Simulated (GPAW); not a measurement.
A self-consistent single point of Cu₃N (Pm-3m, 4 atoms in the cell) with GPAW.

Method: PBEsol, GPAW PAW datasets PBEsol (made by gpaw-setup) (plane waves; GPAW).

```xyz
4
Lattice="3.8361 0.0000 0.0000 0.0000 3.8361 0.0000 0.0000 0.0000 3.8361" Properties=species:S:1:pos:R:3 pbc="T T T"
Cu     0.0000     0.0000     1.9180
Cu     1.9180     0.0000     0.0000
Cu     0.0000     1.9180     0.0000
N      0.0000     0.0000     0.0000
```

Reference input (self-consistent single point, DFT PBE, plane waves, GPAW PAW datasets PBE (gpaw-data 1.0.1)): mode = pw; ecut = 900 eV; xc = PBE; kpts = 7 7 7; mesh shift (steps) = 0 0 0; occupations.name = methfessel-paxton; occupations.width = 0.272 eV; occupations.order = 0; nbands = -8; convergence.density = 1e-05 e/electron; convergence.energy = 1e-05 eV/electron; convergence.bands = -6. This run's input differs from it in these lines:

```diff
@@ -15,3 +15,3 @@
 calc = GPAW(mode=PW(900),
-            xc='PBE',
+            xc='PBEsol',
             kpts=(7, 7, 7),
```

Its files differ too (potentials: GPAW PAW datasets PBEsol (made by gpaw-setup)).

Output (repeated stretches shortened):

```
     iter     time        total  log10-change:
                         energy   eigst   dens
iter:   1 --:--:--   -24.739994   +0.34
iter:   2 --:--:--   -22.900872   -1.47  -1.18
iter:   3 --:--:--   -20.395085   -0.66  -1.28
iter:   4 --:--:--   -20.324527   -2.49  -1.65
iter:   5 --:--:--   -20.332862   -2.14  -1.76
iter:   6 --:--:--   -20.410166   -1.42  -1.83
iter:   7 --:--:--   -20.239438   -2.27  -1.86
iter:   8 --:--:--   -20.230865   -3.10  -2.51
iter:   9 --:--:--   -20.230618   -4.50  -3.13
iter:  10 --:--:--   -20.230508c  -4.86  -3.24
iter:  11 --:--:--   -20.230483c  -5.17  -3.66
iter:  12 --:--:--   -20.230492c  -6.24  -3.82
iter:  13 --:--:--   -20.230480c  -5.63  -3.70
iter:  14 --:--:--   -20.230481c  -6.62  -3.90
iter:  15 --:--:--   -20.230476c  -7.03  -4.04
iter:  16 --:--:--   -20.230477c  -8.10c -4.18
iter:  17 --:--:--   -20.230477c  -7.90c -4.24
iter:  18 --:--:--   -20.230474c  -6.65  -4.32
iter:  19 --:--:--   -20.230475c  -7.75c -4.61
iter:  20 --:--:--   -20.230475c  -7.61c -4.84
iter:  21 --:--:--   -20.230475c  -9.18c -4.80
iter:  22 --:--:--   -20.230474c  -8.25c -4.88
iter:  23 --:--:--   -20.230474c  -9.52c -5.40c
Converged after 23 iterations.

Dipole moment: (-0.000000, -0.000000, -0.000000) |e|*Ang

Energy contributions relative to reference atoms: (reference = -136429.411560)

Kinetic:        -27.961848
Potential:      +19.162278
External:        +0.000000
XC:             -11.792298
Entropy (-ST):   -0.000870
Local:           +0.361829
SIC:             +0.000000
--------------------------
Free energy:    -20.230909
Extrapolated:   -20.230474

Showing only first 2 kpts
 Kpt  Band  Eigenvalues  Occupancy
  0    17      3.31713    2.00000
  0    18      3.35970    2.00000
  0    19      6.03776    0.00058
  0    20     10.28318    0.00000

  1    17      3.37347    2.00000
  1    18      3.37347    2.00000
  1    19      6.26181    0.00000
  1    20      9.47522    0.00000

Fermi level: 5.37593

Gap: 0.985 eV
Transition (v -> c):
   [... lines left out ...]
Direct gap: 1.374 eV
   [... lines left out ...]
Transition at: (s=0, k=18, n=18, [0.43, 0.43, 0.29])
Energy (eV): -20.230474

Forces in eV/Ang:
  0 Cu    0.00000    0.00000   -0.00000
  1 Cu    0.00000    0.00000    0.00000
  2 Cu    0.00000    0.00000    0.00000
  3 N     0.00000    0.00000    0.00000

Stress tensor:
     0.028499     0.000000     0.000000
     0.000000     0.028499     0.000000
     0.000000     0.000000     0.028499
Stress (GPa, Voigt): [4.566 4.566 4.566 0.    0.    0.   ]
```

The run converged in 23 iterations. GPAW prints stress with tension positive. Against the reference run the gap on the mesh goes from 1.017 to 0.985 eV. Both values are well above the functionals' true gaps: the band edges of Cu₃N lie at the zone-boundary points R and M, which a Γ-centred 7 × 7 × 7 mesh misses.

The starting cell comes from a database of computed structures (which also holds hypothetical and non-ambient phases and stackings), without a prior relaxation at this level. Its lattice was rescaled by a random factor within 2.5 % of one.

Cost on one core of a shared machine: roughly 40 s.
